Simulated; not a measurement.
Take SnO (space group P4/nmm, No. 129; layered, stacked along the Cartesian z axis; relaxed with 0.1 eV smearing) as the base.

```yaml
crystal:
  lattice:
    - [3.76748, 0.00000, 0.00000]
    - [0.00000, 3.76748, 0.00000]
    - [0.00000, 0.00000, 4.55721]
  atoms:
    - { symbol: Sn, position: [0.50000, 0.00000, 0.25376] }
    - { symbol: Sn, position: [0.00000, 0.50000, 0.74624] }
    - { symbol: O, position: [0.00000, 0.00000, 0.00000] }
    - { symbol: O, position: [0.50000, 0.50000, 0.00000] }
```

Cartesian axes are those of the cell as printed.

Computed with DFT with PBEsol-D3(BJ), PAW potentials and a 420 eV plane-wave cutoff, no SOC, earlier PAW set.

Base values:

The shortest interatomic distance comes out as 2.210 Å and the pressure comes out as 0.0 GPa.

Modification: biaxial strain −0.37 %, plane normal [001], relaxed out of plane (Cartesian); in-plane vectors clamped, the third vector and the atoms free.

**Question.** Predict the new out-of-plane strain, shortest interatomic distance and pressure.

**Answer.** The out-of-plane strain is +0.23 %; the shortest interatomic distance falls by 0.003 Å to 2.207 Å; the pressure (mean of the normal stresses, compression positive) goes from zero to 0.4 GPa.

Stability against distortions was not tested. The final runs are not spin-polarised.
